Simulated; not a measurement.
Consider this model of amorphous Ta16O37N2.

```xyz
55
Lattice="9.1922 0.0000 0.0000 0.0000 9.1922 0.0000 0.0000 0.0000 9.1922" Properties=species:S:1:pos:R:3 pbc="T T T"
Ta     1.1631     5.6021     2.8811
Ta     0.4251     7.5707     7.6860
Ta     4.4186     4.3142     8.6060
Ta     7.7838     4.9604     0.4817
Ta     4.4119     3.6864     2.5950
Ta     7.3755     4.7020     4.0263
Ta     5.3390     0.8062     7.4651
Ta     8.5080     2.6239     6.8355
Ta     1.2316     2.3383     3.9473
Ta     1.4018     0.0276     1.8018
Ta     2.1824     4.7166     6.3031
Ta     4.4548     0.1373     3.9710
Ta     5.2173     6.6286     6.2193
Ta     5.0134     7.2638     0.8137
Ta     1.2751     2.8020     0.1514
Ta     8.0228     7.9787     4.3151
O      0.0612     1.6753     5.2463
O      8.5137     3.2757     8.8326
O      8.5229     6.2857     8.3341
O      4.7515     1.9389     3.3338
O      6.7568     6.7562     1.0591
O      8.8955     8.1868     6.0010
O      4.3682     0.7048     5.8108
O      4.8402     3.0719     0.9017
O      0.0711     3.8953     3.7518
O      4.5749     6.4570     8.2449
O      4.1818     4.8821     6.5150
O      7.3166     3.4939     5.4935
O      6.3653     8.8666     4.0278
O      6.0423     8.1367     6.8919
O      7.1324     4.1928     2.1149
O      7.1612     1.3475     7.3197
O      0.5413     1.8937     2.0477
O      1.8966     6.6154     7.1923
O      4.3276     8.2068     2.3530
O      0.5508     4.7433     1.1679
O      6.8787     6.2946     5.2116
O      2.4099     3.0795     5.2633
O      6.4290     4.6041     8.4345
O      4.9407     8.9971     9.0483
O      2.0008     5.6671     4.6235
O      4.2551     5.4425     1.2787
O      0.3565     4.2992     6.5884
O      1.7561     7.2698     2.1980
O      9.0392     8.8992     3.0617
O      4.7447     2.5455     7.7460
O      2.4961     3.7760     2.7021
O      5.3881     4.7129     3.8605
O      2.4053     0.6507     3.5205
O      0.8801     1.7925     7.7694
O      4.1561     7.4801     5.0155
O      2.4118     1.2595     0.7006
O      0.6799     8.5811     0.0762
N      8.5846     6.2847     3.4189
N      2.4747     4.0156     8.4151
```

Level of theory: PBE, scalar-relativistic without spin-orbit coupling (plane waves to 420 eV, PAW).

It comes from a melt-quench run on a machine-learned potential (CHGNet), relaxed afterwards by DFT. O and N atoms were pushed apart under 1.9 Å during the dynamics, to hinder bonds among them. The hot cell started wider than the set density and was brought back towards it in steps. It is the lowest in DFT energy of 2 quenches. It is a model cell: composition and starting density were chosen by hand, and all elements were melted together. No dispersion term was used. Its density started from a set value of 7.51 and ended at 7.52 g/cm³. The simulated quench (nominally 300 K/ps over its main leg) is rapid and tends to freeze in more defects than a deposited or slowly cooled glass has. Values belong to this one cell and scatter from quench to quench. The volume was held where the preparation left it, at a PBE pressure of -0.4 GPa (tension). Stress components on the final sampling reach 2.1 GPa.

Cut-offs for bonds: Ta-Ta 3.12 Å, Ta-O 2.46 Å, Ta-N 2.65 Å, O-O 1.58 Å, O-N 1.64 Å, N-N 1.70 Å. Two cations that share two anions don't count as bonded, nor two that share one unless they lie closer than Ta-Ta 3.04 Å.

Question: Give the coordination numbers, mean bond lengths and angles.

Answer: 
```yaml
Mean coordination of Ta by anions: 5.62 (1 with 4, 5 with 5, 9 with 6, 1 with 7)
Mean coordination of O: 2.27 (27 with 2, 10 with 3)
Mean coordination of N: 3.00 (2 with 3)
Mean Ta-O bond: 2.002 Å (spread 0.116 Å, 84 counted)
Mean Ta-N bond: 2.036 Å (spread 0.103 Å, 6 counted)
Bond angle at Ta: mean 104.6°, spread 28.3°
Bond angle at O: mean 127.4°, spread 19.8°
Bond angle at N: mean 117.9°, spread 11.9°
```

Question: List the pairs of like atoms that count as bonded by the rules above.

Answer: There are none by these rules.
